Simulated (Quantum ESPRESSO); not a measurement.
# Input and output of a self-consistent single point for InBi (P4/nmm, 4 atoms in the cell) (Quantum ESPRESSO)

Method of the run: PBEsol, PseudoDojo standard norm-conserving (PBESOL) pseudopotentials (plane waves; Quantum ESPRESSO).

The input file:

```fortran
&CONTROL
 calculation = 'scf'
 prefix = 'inbi'
 outdir = './out'
 pseudo_dir = './'
 tprnfor = .true.
 tstress = .true.
/
&SYSTEM
 ibrav = 0
 nat = 4
 ntyp = 2
 ecutwfc = 70
 occupations = 'smearing'
 smearing = 'gauss'
 degauss = 0.019992
/
&ELECTRONS
 conv_thr = 1.0d-10
 mixing_beta = 0.3
/
ATOMIC_SPECIES
In   114.8180  In.upf
Bi   208.9804  Bi.upf
ATOMIC_POSITIONS {angstrom}
In    2.4239810000    2.4239810000    0.0000000000
In    0.0000000000    0.0000000000    0.0000000000
Bi    2.4239810000    0.0000000000    1.8560081543
Bi    0.0000000000    2.4239810000    3.2994268457
K_POINTS {automatic}
5 5 5  0 0 0
CELL_PARAMETERS {angstrom}
   4.8479620000     0.0000000000     0.0000000000
   0.0000000000     4.8479620000     0.0000000000
   0.0000000000     0.0000000000     5.1554350000
```

Output, abridged:

```
     Message from routine setup:
     using ibrav=0 with symmetry is DISCOURAGED, use correct ibrav instead
     G-vector sticks info
     --------------------
     sticks:   dense  smooth     PW     G-vecs:    dense   smooth      PW
     Sum        1877    1877    517                64775    64775    9487

     bravais-lattice index     =            0
     lattice parameter (alat)  =       9.1613  a.u.
     unit-cell volume          =     817.6743 (a.u.)^3
     number of atoms/cell      =            4
     number of atomic types    =            2
     number of electrons       =        56.00
     number of Kohn-Sham states=           34
     kinetic-energy cutoff     =      70.0000  Ry
     charge density cutoff     =     280.0000  Ry
     scf convergence threshold =      1.0E-10
     mixing beta               =       0.3000
     number of iterations used =            8  plain     mixing
     Exchange-correlation= PBESOL
                           (   1   4  10   8   0   0   0)

     crystal axes: (cart. coord. in units of alat)
               a(1) = (   1.000000   0.000000   0.000000 )
               a(2) = (   0.000000   1.000000   0.000000 )
               a(3) = (   0.000000   0.000000   1.063423 )

     reciprocal axes: (cart. coord. in units 2 pi/alat)
               b(1) = (  1.000000  0.000000  0.000000 )
               b(2) = (  0.000000  1.000000  0.000000 )
               b(3) = (  0.000000  0.000000  0.940359 )

     ./In.upf
     Pseudo is Norm-conserving + core correction, Zval = 13.0
     Using radial grid of 1940 points,  6 beta functions with:

     ./Bi.upf
     Pseudo is Norm-conserving + core correction, Zval = 15.0
     Using radial grid of 1474 points,  8 beta functions with:

     atomic species   valence    mass     pseudopotential
     In               13.00   114.81800     In( 1.00)
     Bi               15.00   208.98040     Bi( 1.00)

     16 Sym. Ops., with inversion, found ( 8 have fractional translation)

   Cartesian axes

     site n.     atom                  positions (alat units)
         1        In     tau(   1) = (   0.5000000   0.5000000   0.0000000  )
         2        In     tau(   2) = (   0.0000000   0.0000000   0.0000000  )
         3        Bi     tau(   3) = (   0.5000000   0.0000000   0.3828430  )
         4        Bi     tau(   4) = (   0.0000000   0.5000000   0.6805802  )

     number of k points=    18  Gaussian smearing, width (Ry)=  0.0200
                       cart. coord. in units 2pi/alat
        k(    1) = (   0.0000000   0.0000000   0.0000000), wk =   0.0160000
        k(    2) = (   0.0000000   0.0000000   0.1880719), wk =   0.0320000
        k(    3) = (   0.0000000   0.0000000   0.3761438), wk =   0.0320000
   [... 15 lines left out ...]

     Dense  grid:    64775 G-vectors     FFT dimensions: (  50,  50,  54)

     Initial potential from superposition of free atoms

     starting charge      55.9915, renormalised to      56.0000

     Self-consistent Calculation

     iteration #  1     ecut=    70.00 Ry     beta= 0.30
     Davidson diagonalization with overlap
     ethr =  1.00E-02,  avg # of iterations =  3.3

     Threshold (ethr) on eigenvalues was too large:
     Diagonalizing with lowered threshold

     Davidson diagonalization with overlap
     ethr =  3.37E-05,  avg # of iterations =  5.7

     total energy              =    -591.91728483 Ry
     estimated scf accuracy    <       0.02255280 Ry

     iteration #  2     ecut=    70.00 Ry     beta= 0.30
     Davidson diagonalization with overlap
     ethr =  4.03E-05,  avg # of iterations =  1.0

     total energy              =    -591.91563785 Ry
     estimated scf accuracy    <       0.00743387 Ry

     iteration #  3     ecut=    70.00 Ry     beta= 0.30
     Davidson diagonalization with overlap
     ethr =  1.33E-05,  avg # of iterations =  2.0

     total energy              =    -591.91656902 Ry
     estimated scf accuracy    <       0.00068354 Ry

   [... 6 blocks of this kind left out ...]

     iteration # 10     ecut=    70.00 Ry     beta= 0.30
     Davidson diagonalization with overlap
     ethr =  7.66E-12,  avg # of iterations =  2.7

     total energy              =    -591.91663513 Ry
     estimated scf accuracy    <          1.7E-09 Ry

     iteration # 11     ecut=    70.00 Ry     beta= 0.30
     Davidson diagonalization with overlap
     ethr =  3.12E-12,  avg # of iterations =  2.0

     End of self-consistent calculation

          k = 0.0000 0.0000 0.0000 (  8081 PWs)   bands (ev):

   -12.4923 -12.4898 -12.4701 -12.4701 -12.4539 -12.4539 -12.4489 -12.4470
   -12.4436 -12.4110  -4.5582  -4.5494  -4.4283  -4.4125  -4.4125  -4.3217
    -4.3217  -4.2764  -4.2752  -4.1603  -2.0815   0.3178   5.0649   6.9689
     6.9689   7.6276   8.4255  10.7166  11.1211  11.1211  13.0588  13.1376
    13.1376  13.4144

          k = 0.0000 0.0000 0.1881 (  8062 PWs)   bands (ev):

   -12.4917 -12.4891 -12.4697 -12.4697 -12.4543 -12.4543 -12.4494 -12.4462
   -12.4429 -12.4115  -4.5595  -4.5495  -4.4257  -4.4163  -4.4163  -4.3228
    -4.3228  -4.2765  -4.2734  -4.1602  -1.9091   0.0631   4.7351   7.2280
     7.2280   7.7211   9.1561  10.3217  10.4084  10.4084  12.5187  13.4028
    13.4028  13.9581

   [... 16 blocks of this kind left out ...]

     the Fermi energy is     9.9767 ev

!    total energy              =    -591.91663513 Ry
     estimated scf accuracy    <          2.6E-11 Ry
     smearing contrib. (-TS)   =      -0.00254815 Ry
     internal energy E=F+TS    =    -591.91408698 Ry

     The total energy is F=E-TS. E is the sum of the following terms:
     one-electron contribution =    -177.18508693 Ry
     hartree contribution      =     127.30082069 Ry
     xc contribution           =    -164.21089128 Ry
     ewald contribution        =    -377.81892947 Ry

     convergence has been achieved in  11 iterations

     Forces acting on atoms (cartesian axes, Ry/au):

     atom    1 type  1   force =     0.00000000    0.00000000    0.00000000
     atom    2 type  1   force =     0.00000000    0.00000000    0.00000000
     atom    3 type  2   force =     0.00000000    0.00000000    0.01690592
     atom    4 type  2   force =     0.00000000    0.00000000   -0.01690592

     Total force =     0.023909     Total SCF correction =     0.000026

          total   stress  (Ry/bohr**3)                   (kbar)     P=        2.35
   0.00002332   0.00000000   0.00000000            3.43        0.00        0.00
   0.00000000   0.00002332   0.00000000            0.00        3.43        0.00
   0.00000000   0.00000000   0.00000123            0.00        0.00        0.18

   JOB DONE.
```

The run converged in 11 iterations.

The starting cell comes from a database of computed structures (which also holds hypothetical and non-ambient phases and stackings), without a prior relaxation at this level. Its lattice was rescaled by a random factor within 2.5 % of one.

Cost on one core of a shared machine: roughly 70 s.
